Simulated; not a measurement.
Starting structure for a constructed model of the (111) surface of fcc Al, p(2x2) surface alloy, Sn on one Al site of the top plane (bottom of the slab: a bare face, its two planes held).

```
CELL_PARAMETERS angstrom
      5.71619     0.00000     0.00000
     -2.85810     4.95037     0.00000
      0.00000     0.00000    28.00000
ATOMIC_POSITIONS crystal
  Al 0.16667 0.83333 0.29116
  Al 0.16667 0.33333 0.29116
  Al 0.66667 0.83333 0.29116
  Al 0.66667 0.33333 0.29116
  Al 0.33333 0.66667 0.37450
  Al 0.33333 0.16667 0.37450
  Al 0.83333 0.66667 0.37450
  Al 0.83333 0.16667 0.37450
  Al 0.50000 0.50000 0.45785
  Al 0.50000 0.00000 0.45785
  Al 0.00000 0.50000 0.45785
  Al 0.00000 0.00000 0.45785
  Al 0.66667 0.33333 0.54119
  Al 0.66667 0.83333 0.54119
  Al 0.16667 0.33333 0.54119
  Al 0.16667 0.83333 0.54119
  Al 0.83333 0.16667 0.62453
  Al 0.83333 0.66667 0.62453
  Al 0.33333 0.16667 0.62453
  Al 0.33333 0.66667 0.62453
  Sn 0.00000 0.00000 0.70884
  Al 0.00000 0.50000 0.70884
  Al 0.50000 0.00000 0.70884
  Al 0.50000 0.50000 0.70884
```

All values below come from PBE (plane waves to 420 eV, PAW).

Slab: 24 atoms, 11.7 Å thick at the start; k 8x8x1, smearing 0.1 eV, dipole-corrected; 8 atoms held, the rest relaxed; start symmetry kept, larger cells not searched; no spin, no spin-orbit, no U. Held atoms (counted from 1): 1, 2, 3, 4, 5, 6, 7, 8.

Problem. Which atoms move most when this structure relaxes, how far, and what energy is gained?

Solution. the energy falls by 0.35 eV; 3 Al–Sn bonds broke. It is one candidate, not shown to be the stable structure of the face. Moves over a fifth of the largest (Å, atoms counted from 1):

```tsv
atom	Δx	Δy	Δz
Sn21	0.00	0.00	0.87
```

Path of the relaxation:

```
step  E − E_final (eV)  largest force component (eV/Å)
----  ----------------  ------------------------------
1                0.347                           1.124
2                0.179                           0.459
3                0.085                           0.348
4                0.027                           0.191
5                0.006                           0.070
6                0.000                           0.025
7                0.000                           0.003
```
